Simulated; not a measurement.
**LuPd3 in the Cu3Au type structure (space group Pm-3m, No. 221)**

```yaml
crystal:
  lattice:
    - [4.04956, 0.00000, 0.00000]
    - [0.00000, 4.04956, 0.00000]
    - [0.00000, 0.00000, 4.04956]
  atoms:
    - { symbol: Lu, position: [0.00000, 0.00000, 0.00000] }
    - { symbol: Pd, position: [0.50000, 0.00000, 0.50000] }
    - { symbol: Pd, position: [0.00000, 0.50000, 0.50000] }
    - { symbol: Pd, position: [0.50000, 0.50000, 0.00000] }
```

Calculations: r2SCAN/PAW, spin-orbit coupling left out. k-mesh 12×12×12 (Γ-centred); smearing 0.05 eV (Fermi–Dirac).

| Quantity | Value |
|---|---|
| Volume per atom | 16.60 Å³ |
| Density | 12.36 g/cm³ |
| Band gap | zero |
| Total energy | -8926.160 eV/atom (σ→0; compares only within this code and set-up) |

Whether these cells are dynamically stable was not tested. The final runs are not spin-polarised.
